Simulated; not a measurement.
Worked calculations on one periodic cell of amorphous B120N120: B120N120, 240 atoms, volume 2380.9 Å³, made by a melt-quench on the CHGNet potential and relaxed with DFT. N atoms were pushed apart under 1.9 Å during the dynamics, to hinder bonds among them. It is a model cell: composition and starting density were chosen by hand, and all elements were melted together. The numbers are results of PBE-D3(BJ), scalar-relativistic without spin-orbit coupling (plane waves to 420 eV, PAW), not measurements. Sampling: a 2×2×2 Γ-centred mesh; Fermi-Dirac width 0.02 eV; no spin polarisation. Its volume was relaxed, its shape was free, and it stands at a mean pressure of 0.0 GPa with stress components up to 0.0 GPa; the relaxation ran on the zone centre alone. Its density went from a set 2.00 to 2.08 g/cm³. The cell is small and was quenched far faster than a real film, so it is one sample of the glass.

Total energies at the same level (extrapolated to zero smearing): the glass cell -64984.180 eV at 0.0 GPa; zinc-blende BN, relaxed, -542.6941 eV for 2 atoms.

Question: How much energy would crystallisation to that phase release at 0 K?

Answer: Per atom: -64984.180/240 − (-542.6941/2) = -270.7674 − (-271.3471) = +0.5797 eV. A formula unit has 2 atoms, so this is 2 × 0.5797 = 1.159 eV, or 112 kJ/mol (1 eV = 96.485 kJ/mol). Read it as an upper bound for a slowly cooled glass; no measured value is set beside it.

Question: Count formal charges (B +3, N -3). What does the count lead one to expect at the Fermi level, and what does the calculation give?

Answer: 120 × (+3) + 120 × (-3) = 0. The charges balance, so the anion-derived valence states can be full and a gap can open. On this mesh the highest filled and lowest empty level lie 1.26 eV apart; localised defect or tail levels set that (at the zone centre the more localised edge state sits most on one B atom with neighbours N 1.42 Å, N 1.47 Å, B 1.67 Å), and the nearest spread-out levels lie 2.7 eV apart.
